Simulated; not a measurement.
Worked example: zone-centre phonon calculation of TlCl (Fm-3m, 2 atoms in the cell).

Method: LDA (PW92), default PAW files made with PBE (plane waves).

```yaml
crystal:
  lattice:
    - [0.00000, 3.20345, 3.20345]
    - [3.20345, 0.00000, 3.20345]
    - [3.20345, 3.20345, 0.00000]
  atoms:
    - { symbol: Tl, position: [0.00000, 0.00000, 0.00000] }
    - { symbol: Cl, position: [0.50000, 0.50000, 0.50000] }
```

Reference input (self-consistent single point, DFT, LDA (PW92), plane waves, default PAW files made with PBE): basis.ecutwfc = 420 eV; kpoints.mp_grid.grid = 7 7 7; hamiltonian.xc = lda; hamiltonian.pseudopotentials = {kind: paw} (the program's default PAW files); scf.occupations.method = fixed. This run's input differs from it in these lines:

```diff
@@ -18,6 +18,7 @@
   occupations: { method: fixed }
-output:
-  forces: true
-  eigenvalues: true
-  stress: true
+  convergence: { dr2_threshold: 1.0e-11 eV }
+phonons:
+  method: dfpt
+  dielectric: true
+  rigid_motions: translations
```

Log, with long lists cut:

```
SCF iter   1: F=—  HF=-12192.369985 eV  |F-HF|=—  |Δ(HF+E_count)|=         —  Δρ=6.18e-3  dr2=3.88e-2  ethr=1.77e-3  ⟨swp⟩=4.0  Hψ=2554  notcnv=0  defer=35
all-band conjugate gradients solve this SCF's bands
preconditioner: auto → none
SCF iter   2: F=—  HF=-12192.356624 eV  |F-HF|=—  |Δ(HF+E_count)|=   1.34e-2  Δρ=2.82e-3  dr2=4.24e-3  ethr=1.94e-4  ⟨swp⟩=2.2  Hψ=1166  notcnv=0  defer=63
SCF iter   3: F=—  HF=-12192.355329 eV  |F-HF|=—  |Δ(HF+E_count)|=   1.30e-3  Δρ=1.00e-3  dr2=4.83e-4  ethr=2.12e-5  ⟨swp⟩=2.0  Hψ=1050  notcnv=0  defer=70
   [... lines left out ...]
SCF iter   5: F=—  HF=-12192.355156 eV  |F-HF|=—  |Δ(HF+E_count)|=   1.79e-5  Δρ=3.96e-5  dr2=5.91e-7  ethr=2.14e-7  ⟨swp⟩=2.1  Hψ=964  notcnv=0  defer=3
SCF iter   6: F=—  HF=-12192.355163 eV  |F-HF|=—  |Δ(HF+E_count)|=   7.50e-6  Δρ=2.89e-6  dr2=4.74e-9  ethr=2.95e-9  ⟨swp⟩=2.0  Hψ=960  notcnv=0
SCF iter   7: F=—  HF=-12192.355163 eV  |F-HF|=—  |Δ(HF+E_count)|=  9.11e-10  Δρ=2.56e-7  dr2=1.50e-11  ethr=2.37e-11  ⟨swp⟩=3.0  Hψ=960  notcnv=0
SCF iter   8: F=-12192.355163 eV  HF=-12192.355163 eV  |F-HF|=5.46e-12  |Δ(HF+E_count)|=  1.82e-11  Δρ=6.89e-9  dr2=2.58e-14  ethr=1.00e-12  ⟨swp⟩=6.6  Hψ=2903  notcnv=0
SCF 1 converged in 8 iterations: F = -12192.355163 eV  dr2 = 2.58e-14
DFPT response loops at Γ: preconditioner auto → none (the input reference at scf.mixing.eps_inf says where Resta's filter doesn't serve); β = 0.50 …
── the response to a field inside a basis, on 8×8×8 k-points: an SCF that follows is theirs, and a resumed run solves both again ──
Crystal: 2 atoms, lattice volume = 65.748 Å³
Bands: 11, of which v1, the nominal top of the filled ones, is band 10 counted from 1 (9 counted from 0)
k-points: 60 of 512 (irreducible under 12 space group operations)
Initial density: handed on by an earlier stage of this run
Initial wavefunctions: pseudopotential atomic-orbital guess (no wavefunctions were taken with the density)
Eigensolver: Dense (60 Hₖ)
   [... lines left out ...]
Free energy (F): -12192.355163 eV
Fermi energy:    3.422509 eV
   [... lines left out ...]
        146.90      1             2.6052
  optical modes at Γ + LO–TO along q̂ = [0.0000, 1.0000, 0.0000]:
      ω (cm⁻¹)  modes    IR ((D/Å)²/amu)
         54.92      2             5.2104
        146.90      1             2.6052
  optical modes at Γ + LO–TO along q̂ = [0.0000, 0.0000, 1.0000]:
      ω (cm⁻¹)  modes    IR ((D/Å)²/amu)
         54.92      2             5.2104
        146.90      1             2.6052
```

The run's two SCFs converged in 14 iterations in total. 

Summary of the result:
| Quantity | Result |
|---|---|
| Free energy E − TS (on the zero of these files) | -12192.3552 eV |
| Top of the valence band (on the code's own zero) | 3.42 eV |
| Gap on the k-point mesh | 2.44 eV |
| Zone-centre frequencies (cm⁻¹; negative means imaginary) | 0, 0, 0, 55, 55, 55 |
| ε∞, response solved on 8×8×8 k-points (xx, yy, zz) | 4.55, 4.55, 4.55 |
| Born charges, response solved on 8×8×8 k-points (mean of the diagonal, e) | Tl 1.85, Cl -1.85 |

The starting cell comes from a database of computed structures (which also holds hypothetical and non-ambient phases and stackings), without a prior relaxation at this level. Its lattice was rescaled by up to half a per cent. This is the rock-salt form; at ambient conditions TlCl has the CsCl structure. Spin-orbit coupling is off. The frequencies listed for the zone centre hold no LO-TO term.

Cost on one core of a shared machine: roughly 50 s.

Keys are those of the program.
